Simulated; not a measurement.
## Ag: tensor shear ε_yz = −2.82 %

Take Ag in the fcc (Cu type) structure (space group Fm-3m, No. 225; a = 4.149 Å; relaxed with 0.1 eV smearing) as the base. Axes: x, y, z lie along the cube axes.

Modification: tensor shear ε_yz = −2.82 % (engineering shear γ = -0.0564); the atoms relax in the strained cell.

The values are results of PBE (PAW, no SOC), earlier PAW set, not measurements. Settings: 27×27×27 k-points, 0.1 eV Fermi–Dirac smearing.

The volume per atom stays essentially unchanged (17.85 Å³ against 17.84 Å³) and the space group becomes Immm (No. 71) (base: Fm-3m (No. 225)). The shortest interatomic distance decreases by 0.083 Å to 2.851 Å and the energy increases by 7.2 meV/atom. The pressure (mean of the normal stresses, compression positive) goes from zero to 0.3 GPa and the band gap stays zero. The stress (xx, yy, zz, yz, xz, xy; compression positive) amounts to (0.0, 0.5, 0.5, 2.3, 0.0, 0.0) GPa.

Final structure:

```yaml
crystal:
  lattice:
    - [0.00000, 2.01597, 2.01597]
    - [2.07447, -0.05850, 2.07447]
    - [2.07447, 2.07447, -0.05850]
  atoms:
    - { symbol: Ag, position: [0.00000, 0.00000, 0.00000] }
```

Stability against distortions was not tested.
